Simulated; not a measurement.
Take TiO2 in the anatase structure (space group I4_1/amd, No. 141; a = 3.7393 Å, c = 9.4551 Å) as the base.

The values are results of Kohn–Sham DFT with the LDA functional, run with PAW and 420 eV plane waves, scalar-relativistic without spin-orbit coupling, not measurements.

For the base:

The width of the top valence band is 0.86 eV. The band gap comes out as 2.08 eV and the density comes out as 4.01 g/cm³.

Perturbation: a negative pressure, −2 GPa.

Problem. Estimate the effect on the width of the top valence band, band gap and density.

Solution. The width of the top valence band falls by 0.03 eV (0.86 eV → 0.83 eV); the band gap increases by 0.02 eV to 2.10 eV; the density decreases by 0.04 g/cm³, from 4.01 g/cm³ to 3.97 g/cm³.

Load acts through the strain it causes; cell and atoms are relaxed under it. Stability against distortions was not tested. All final runs are without spin polarisation.
